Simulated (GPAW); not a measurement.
GPAW is run on ZnCu2GeS4 (I-4, 8 atoms in the cell), and the run fails. The aim is a self-consistent single point with DFT LDA (Perdew-Wang 92), plane waves, GPAW PAW datasets LDA (gpaw-data 1.0.1).

Cell that was meant: a = 6.4140 Å, b = 6.4140 Å, c = 6.4140 Å, α = 131.86°, β = 131.86°, γ = 70.44°.

Part of the input:

```python
            xc='LDA',
            kpts={'size': (4, 4, 4), 'gamma': True},
            occupations={'name': 'fermi-dirac', 'width': 0.05},
            nbands=29,
            convergence={'density': 1e-05, 'energy': 1e-05},
            symmetry={'symmorphic': False, 'tolerance': 0.0005},
            maxiter=100,
```

The program printed (abridged):

```
Input parameters:
  convergence: {density: 1e-05,
                energy: 1e-05}
  kpts: {gamma: True,
         size: (4, 4, 4)}
  maxiter: 100
  mode: {ecut: 800,
         name: pw}
  nbands: 29
  occupations: {name: fermi-dirac,
                width: 0.05}
  symmetry: {symmorphic: False,
             tolerance: 0.0005}

species:
  Cu:
    name: Copper
    Z: 29.0
    valence: 11
    core: 18
    charge: 0.0
    file: Cu.LDA.gz

    # Using partial waves for Cu as LCAO basis

  Zn:
    name: Zinc
    Z: 30.0
    valence: 12
    core: 18
    charge: 0.0
    file: Zn.LDA.gz

    # Using partial waves for Zn as LCAO basis

  Ge:
    name: Germanium
    Z: 32.0
    valence: 4
    core: 28
    charge: 0.0
    file: Ge.LDA.gz

    # Using partial waves for Ge as LCAO basis

  S:
    name: Sulfur
    Z: 16.0
    valence: 6
    core: 10
    charge: 0.0
    file: S.LDA.gz

    # Using partial waves for S as LCAO basis

Reference energy: -239006.249287  # eV

Spin-paired calculation

Traceback (most recent call last):
   [... frames left out ...]
ValueError: Too few bands!  Electrons: 62.000000, bands: 29
```

Task: From the messages shown, name the fault and mend the input.

Result: The fault is too few bands; here the program stops on it instead of giving results. To fix it, raise the band count or leave it to the default. The program stopped before any SCF iteration.

The sound input it was made from differs as follows (other fixes are possible):
```diff
-            nbands=29,
+            nbands=-16,
```

With that input, the run converged in 30 iterations: free energy E − TS (from the program's reference atoms) -39.1486 eV; pressure -1.54 GPa; largest force (vector length) 0.821 eV/Å (DFT LDA (Perdew-Wang 92), plane waves, GPAW PAW datasets LDA (gpaw-data 1.0.1)).

On the sound input: the starting cell was generated: these elements placed on a structure prototype, without a prior relaxation; it need not be a known phase or ordering of this composition. Its lattice was rescaled by a random factor within 2.5 % of one. Spin polarisation is off.
